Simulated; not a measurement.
Starting structure for the (0001) surface of wurtzite GaN, Ga-terminated, 2x2 with 3 H on 4 top atoms (bottom of the slab: 3 H on 4 bottom sites).

```yaml
crystal:
  lattice:
    - [6.43695, 0.00000, 0.00000]
    - [-3.21848, 5.57456, 0.00000]
    - [0.00000, 0.00000, 30.00000]
  atoms:
    - { symbol: N, position: [0.33333, 0.16667, 0.30596] }
    - { symbol: N, position: [0.83333, 0.16667, 0.30596] }
    - { symbol: N, position: [0.33333, 0.66667, 0.30596] }
    - { symbol: N, position: [0.83333, 0.66667, 0.30596] }
    - { symbol: Ga, position: [0.16667, 0.33333, 0.32750] }
    - { symbol: Ga, position: [0.66667, 0.33333, 0.32750] }
    - { symbol: Ga, position: [0.16667, 0.83333, 0.32750] }
    - { symbol: Ga, position: [0.66667, 0.83333, 0.32750] }
    - { symbol: N, position: [0.16667, 0.33333, 0.39334] }
    - { symbol: N, position: [0.66667, 0.33333, 0.39334] }
    - { symbol: N, position: [0.16667, 0.83333, 0.39334] }
    - { symbol: N, position: [0.66667, 0.83333, 0.39334] }
    - { symbol: Ga, position: [0.33333, 0.16667, 0.41489] }
    - { symbol: Ga, position: [0.83333, 0.16667, 0.41489] }
    - { symbol: Ga, position: [0.33333, 0.66667, 0.41489] }
    - { symbol: Ga, position: [0.83333, 0.66667, 0.41489] }
    - { symbol: N, position: [0.33333, 0.16667, 0.48073] }
    - { symbol: N, position: [0.83333, 0.16667, 0.48073] }
    - { symbol: N, position: [0.33333, 0.66667, 0.48073] }
    - { symbol: N, position: [0.83333, 0.66667, 0.48073] }
    - { symbol: Ga, position: [0.16667, 0.33333, 0.50227] }
    - { symbol: Ga, position: [0.66667, 0.33333, 0.50227] }
    - { symbol: Ga, position: [0.16667, 0.83333, 0.50227] }
    - { symbol: Ga, position: [0.66667, 0.83333, 0.50227] }
    - { symbol: N, position: [0.16667, 0.33333, 0.56811] }
    - { symbol: N, position: [0.66667, 0.33333, 0.56811] }
    - { symbol: N, position: [0.16667, 0.83333, 0.56811] }
    - { symbol: N, position: [0.66667, 0.83333, 0.56811] }
    - { symbol: Ga, position: [0.33333, 0.16667, 0.58966] }
    - { symbol: Ga, position: [0.83333, 0.16667, 0.58966] }
    - { symbol: Ga, position: [0.33333, 0.66667, 0.58966] }
    - { symbol: Ga, position: [0.83333, 0.66667, 0.58966] }
    - { symbol: N, position: [0.33333, 0.16667, 0.65550] }
    - { symbol: N, position: [0.83333, 0.16667, 0.65550] }
    - { symbol: N, position: [0.33333, 0.66667, 0.65550] }
    - { symbol: N, position: [0.83333, 0.66667, 0.65550] }
    - { symbol: Ga, position: [0.16667, 0.33333, 0.67704] }
    - { symbol: Ga, position: [0.66667, 0.33333, 0.67704] }
    - { symbol: Ga, position: [0.16667, 0.83333, 0.67704] }
    - { symbol: Ga, position: [0.66667, 0.83333, 0.67704] }
    - { symbol: H, position: [0.33333, 0.16667, 0.26996] }
    - { symbol: H, position: [0.83333, 0.16667, 0.26996] }
    - { symbol: H, position: [0.33333, 0.66667, 0.26996] }
    - { symbol: H, position: [0.16667, 0.33333, 0.73004] }
    - { symbol: H, position: [0.66667, 0.33333, 0.73004] }
    - { symbol: H, position: [0.16667, 0.83333, 0.73004] }
```

Computed with PBE (plane waves to 420 eV, PAW).

Model: 46-atom slab, 13.8 Å thick at the start with caps and adatoms (thin: gaps and levels are the slab's own), 4x4x1 mesh, Fermi-Dirac 0.025 eV, dipole correction, 8 atoms held, the rest relaxed; held to the start's symmetry, so lower structures may exist; no spin, no spin-orbit, no U. Held atoms (counted from 1): 9, 10, 11, 12, 13, 14, 15, 16.

Problem. Which atoms move most when this structure relaxes, how far, and what energy is gained?

Solution. the energy falls by 1.12 eV. Moves over a fifth of the largest (Å, atoms counted from 1):

```
atom     Δx     Δy     Δz
----  -----  -----  -----
Ga40   0.00   0.00  -0.37
Ga37   0.02  -0.01   0.12
Ga38  -0.02  -0.01   0.12
Ga39   0.00   0.03   0.12
H41   -0.01   0.01   0.11
H42    0.01   0.01   0.11
H43    0.00  -0.01   0.11
H44   -0.01   0.00   0.09
H45    0.01   0.00   0.09
H46    0.00  -0.01   0.09
Ga6    0.00   0.08  -0.01
Ga7   -0.07  -0.04  -0.01
Ga8    0.07  -0.04   0.00
```

Path of the relaxation:

```json
[
 {"step": "1", "E − E_final (eV)": "1.116"},
 {"step": "2", "E − E_final (eV)": "0.228"},
 {"step": "3", "E − E_final (eV)": "0.008"},
 {"step": "4", "E − E_final (eV)": "0.000"},
 {"step": "5", "E − E_final (eV)": "0.000"}
]
```
